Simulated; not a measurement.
Defect migration in CaCl2 (Pnnm): Cl vacancy, charge state +1. These are PBE, PAW (plane waves to 420 eV) values and carry that method's errors.

Cell of 72 host sites held at the relaxed PBE lattice; the Γ point alone; Fermi-Dirac width 0.01 eV, spin-restricted; finite-size errors left in. No zero-point or tunnelling terms. The charge state is imposed; whether it is stable for some Fermi level was not computed. Forms of the defect that were not tried may lie lower.

Barriers: single points on a 2×2×2 k-point mesh shifted by half a step at the bands' geometries.

Relaxed starting cell (atoms counted from 1):

```xyz
71
Lattice="12.8635 0.0000 0.0000 0.0000 12.9645 0.0000 0.0000 0.0000 12.5836" Properties=species:S:1:pos:R:3 pbc="T T T"
Ca     3.0015     3.4738     2.1021
Ca     3.2261     3.2293     6.2771
Ca     3.2244     3.2322    10.5104
Ca     3.1993     9.7255     2.1008
Ca     3.2040     9.7412     6.2959
Ca     3.2024     9.7406    10.4902
Ca     9.6353     3.2494     2.1012
Ca     9.6277     3.2501     6.2952
Ca     9.6271     3.2502    10.4904
Ca     9.6138     9.7480     2.1034
Ca     9.7029     9.6631     6.3235
Ca     9.7027     9.6652    10.4643
Ca    -0.0093    -0.0037     0.0079
Ca    -0.0080    -0.0026     4.1953
Ca    -0.0043     0.0186     8.3933
Ca    -0.0753     6.5494    -0.0227
Ca    -0.0716     6.5466     4.2270
Ca     0.0761     6.4030     8.3931
Ca     6.6177    -0.1829    -0.2210
Ca     6.6258    -0.1906     4.4288
Ca     6.3654     0.0642     8.3954
Ca     6.4318     6.4906     0.0082
Ca     6.4295     6.4894     4.1955
Ca     6.4085     6.4828     8.3935
Cl     5.1562     1.2045     6.2276
Cl     5.1508     1.2070    10.5578
Cl     5.0939     7.7039     2.1008
Cl     5.1055     7.7148     6.2801
Cl     5.1038     7.7134    10.5075
Cl    11.5712     1.2670     2.1012
Cl    11.5647     1.2591     6.2811
Cl    11.5645     1.2600    10.5062
Cl    11.5039     7.7621     2.1044
Cl    11.5753     7.6835     6.3575
Cl    11.5761     7.6855    10.4276
Cl     1.1981     5.3712     2.1002
Cl     1.3177     5.2196     6.2274
Cl     1.3157     5.2202    10.5618
Cl     1.2653    11.7038     2.1014
Cl     1.2990    11.7500     6.2908
Cl     1.2973    11.7500    10.4960
Cl     7.7552     5.2839     2.1019
Cl     7.7101     5.2473     6.2884
Cl     7.7099     5.2480    10.4982
Cl     7.6225    11.8173     2.0993
Cl     7.8133    11.6771     6.4855
Cl     7.8112    11.6801    10.3103
Cl     2.0411     1.9248     0.0840
Cl     2.0382     1.9266     4.1226
Cl     1.9578     1.9936     8.3938
Cl     1.8952     8.5163    -0.0019
Cl     1.8964     8.5165     4.2045
Cl     1.9360     8.4689     8.3921
Cl     8.2549     2.0019     0.0291
Cl     8.2566     1.9991     4.1713
Cl     8.3047     2.0318     8.3927
Cl     8.2984     8.5561    -0.0053
Cl     8.2931     8.5603     4.2092
Cl     8.3690     8.4366     8.3956
Cl     4.5902     4.3603     0.0803
Cl     4.5870     4.3633     4.1269
Cl     4.5230     4.4361     8.3934
Cl     4.5034    11.0541     0.0295
Cl     4.5071    11.0526     4.1707
Cl     4.4977    10.9932     8.3933
Cl    10.9174     4.4871     0.0036
Cl    10.9193     4.4862     4.1987
Cl    10.9590     4.4508     8.3927
Cl    10.8838    10.9967     0.0009
Cl    10.8782    11.0020     4.2044
Cl    11.0103    10.9203     8.3940
```
Cell charge +1.

End state 1 differs by these moves (Å; atoms that move under 0.15 Å are left out):

```tsv
atom	element	Δx	Δy	Δz
1	Ca	0.20	-0.22	-0.01
4	Ca	-0.19	-0.18	0.22
6	Ca	-0.20	-0.20	-0.23
18	Ca	-0.15	0.02	-0.03
19	Ca	0.01	0.42	0.22
20	Ca	-0.22	0.19	-0.25
45	Cl	-0.04	-0.16	-0.08
46	Cl	-0.14	0.04	-0.19
47	Cl	-0.22	-0.03	0.25
48	Cl	-0.17	0.12	-0.08
49	Cl	-0.12	0.08	0.07
52	Cl	-0.08	-0.07	0.17
53	Cl	-0.12	-0.03	-0.19
54	Cl	0.18	0.13	-0.03
63	Cl	0.53	3.03	1.99
```

Question: What is the computed forward and backward barriers to end state 1 (PBE, PAW)?

Answer: forward 0.46 eV, backward 0.46 eV; at the saddle point atom 63 has neighbours Ca at 2.65, Ca at 2.88; Cl at 3.43 Å. The saddle point's order was not checked.

End state 2 differs by these moves (Å; atoms that move under 0.15 Å are left out):

```json
[
 {"atom": "1", "element": "Ca", "Δx": "0.21", "Δy": "-0.22", "Δz": "-0.01"},
 {"atom": "7", "element": "Ca", "Δx": "0.21", "Δy": "0.19", "Δz": "0.23"},
 {"atom": "9", "element": "Ca", "Δx": "0.21", "Δy": "0.18", "Δz": "-0.23"},
 {"atom": "19", "element": "Ca", "Δx": "-0.40", "Δy": "-0.04", "Δz": "0.22"},
 {"atom": "20", "element": "Ca", "Δx": "-0.18", "Δy": "0.21", "Δz": "-0.25"},
 {"atom": "26", "element": "Cl", "Δx": "0.11", "Δy": "0.12", "Δz": "0.01"},
 {"atom": "36", "element": "Cl", "Δx": "0.04", "Δy": "-0.16", "Δz": "0.00"},
 {"atom": "45", "element": "Cl", "Δx": "0.19", "Δy": "0.03", "Δz": "-0.07"},
 {"atom": "46", "element": "Cl", "Δx": "-0.07", "Δy": "0.10", "Δz": "-0.19"},
 {"atom": "47", "element": "Cl", "Δx": "0.00", "Δy": "0.17", "Δz": "0.25"},
 {"atom": "48", "element": "Cl", "Δx": "-0.11", "Δy": "0.06", "Δz": "-0.08"},
 {"atom": "54", "element": "Cl", "Δx": "-3.00", "Δy": "-0.68", "Δz": "1.99"},
 {"atom": "60", "element": "Cl", "Δx": "-0.10", "Δy": "0.15", "Δz": "-0.08"},
 {"atom": "63", "element": "Cl", "Δx": "-0.08", "Δy": "-0.21", "Δz": "-0.03"},
 {"atom": "67", "element": "Cl", "Δx": "0.11", "Δy": "0.05", "Δz": "0.19"},
 {"atom": "68", "element": "Cl", "Δx": "0.07", "Δy": "0.08", "Δz": "-0.18"}
]
```

Question: Give the forward and backward barriers to end state 2 at the level PBE, PAW.

Answer: forward 0.45 eV, backward 0.45 eV; at the saddle point atom 54 has neighbours Ca at 2.65, Ca at 2.87; Cl at 3.43 Å. The saddle point's order was not checked.

End state 3 differs by these moves (Å; atoms that move under 0.08 Å are left out):

| atom | element | Δx | Δy | Δz |
|---|---|---|---|---|
| 1 | Ca | 0.22 | -0.24 | 0.02 |
| 2 | Ca | -0.23 | 0.25 | 0.02 |
| 10 | Ca | 0.09 | -0.08 | -0.03 |
| 11 | Ca | -0.09 | 0.09 | -0.03 |
| 16 | Ca | 0.15 | -0.15 | 0.03 |
| 18 | Ca | -0.15 | 0.14 | 0.03 |
| 19 | Ca | -0.25 | 0.25 | 0.23 |
| 20 | Ca | -0.01 | 0.01 | -0.46 |
| 21 | Ca | 0.26 | -0.25 | 0.23 |
| 25 | Cl | -0.01 | 0.00 | -4.06 |
| 26 | Cl | 0.00 | 0.00 | -0.14 |
| 33 | Cl | 0.07 | -0.08 | -0.07 |
| 34 | Cl | -0.07 | 0.08 | -0.06 |
| 35 | Cl | 0.00 | 0.00 | 0.12 |
| 36 | Cl | 0.12 | -0.15 | 0.07 |
| 37 | Cl | -0.12 | 0.15 | 0.07 |
| 38 | Cl | 0.00 | 0.00 | -0.14 |
| 45 | Cl | 0.19 | -0.14 | -0.18 |
| 46 | Cl | -0.19 | 0.14 | -0.19 |
| 47 | Cl | 0.00 | 0.00 | 0.37 |
| 48 | Cl | -0.08 | 0.07 | -0.08 |
| 49 | Cl | 0.00 | 0.00 | 0.16 |
| 50 | Cl | 0.08 | -0.07 | -0.08 |
| 57 | Cl | 0.07 | -0.12 | 0.01 |
| 59 | Cl | -0.08 | 0.12 | 0.01 |
| 60 | Cl | -0.07 | 0.08 | -0.08 |
| 61 | Cl | 0.00 | 0.00 | 0.15 |
| 62 | Cl | 0.06 | -0.07 | -0.07 |
| 69 | Cl | 0.13 | -0.08 | 0.00 |
| 71 | Cl | -0.13 | 0.08 | 0.00 |

Question: Predict the forward and backward barriers to end state 3 from PBE, PAW.

Answer: forward 0.74 eV, backward 0.74 eV; at the saddle point atom 25 has neighbours Ca at 2.64, Ca at 3.00, Ca at 3.01; 2 Cl at 3.37 Å. The saddle point's order was not checked, and it lies on a symmetry element of the cell, where a band can be held.

End state 4 differs by these moves (Å; atoms that move under 0.15 Å are left out):

| atom | element | Δx | Δy | Δz |
|---|---|---|---|---|
| 1 | Ca | 0.25 | -0.26 | 0.00 |
| 10 | Ca | 0.25 | -0.26 | 0.00 |
| 16 | Ca | 0.14 | -0.13 | 0.00 |
| 17 | Ca | 0.14 | -0.13 | 0.00 |
| 18 | Ca | -0.15 | 0.16 | 0.00 |
| 19 | Ca | -0.38 | 0.37 | -0.01 |
| 20 | Ca | -0.38 | 0.37 | -0.01 |
| 21 | Ca | 0.13 | -0.13 | 0.00 |
| 25 | Cl | -0.11 | 0.08 | 0.25 |
| 26 | Cl | -0.10 | 0.08 | -0.26 |
| 33 | Cl | 0.16 | -0.17 | 0.00 |
| 36 | Cl | 0.16 | -0.17 | 0.00 |
| 45 | Cl | -2.38 | 2.29 | 0.00 |
| 46 | Cl | -0.10 | 0.08 | -0.26 |
| 47 | Cl | -0.11 | 0.08 | 0.25 |

Question: What is the computed forward and backward barriers to end state 4 (PBE, PAW)?

Answer: forward 0.55 eV, backward 0.55 eV; at the saddle point atom 45 has neighbours 2 Ca at 2.52 Å. The saddle point's order was not checked, and it lies on a symmetry element of the cell, where a band can be held.
